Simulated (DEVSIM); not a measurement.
System: abrupt InP n-p junction, at 300 K.

Layer 1 from the left is InP, thickness (μm) 5.60, Nd (cm⁻³) 6.8e16, τn (s) 5.9e-10, τp (s) 5.9e-10. Layer 2 from the left is InP, thickness (μm) 38.0, Na (cm⁻³) 3.6e14, τn (s) 5.9e-10, τp (s) 5.9e-10.

Left contact: ohmic. Right contact: ohmic. Voltage is applied to the left contact. Recombination: SRH at mid-gap. Mobility is constant in doping.

This is a model device: material constants are rounded textbook-type values typed into the input, and sizes, dopings and lifetimes were drawn at random. Values at 300 K.

InP: gap (eV) 1.344, affinity (eV) 4.38, permittivity 12.5, Nc (cm⁻³) 5.7e17, Nv (cm⁻³) 1.1e19, μn (cm²/Vs) 5200, μp (cm²/Vs) 170.

Model (solved in DEVSIM): 1D drift-diffusion, Boltzmann statistics, complete ionisation; no tunnelling, impact ionisation, image-force lowering or self-heating.

What does the simulation give for the dark forward voltage at 1 A/cm², the largest field in the device at zero bias, the potential step across the device at zero bias?

dark forward voltage at 1 A/cm² 1.136 V; largest field in the device at zero bias 16000 V/cm; potential step across the device at zero bias 1.022 V.
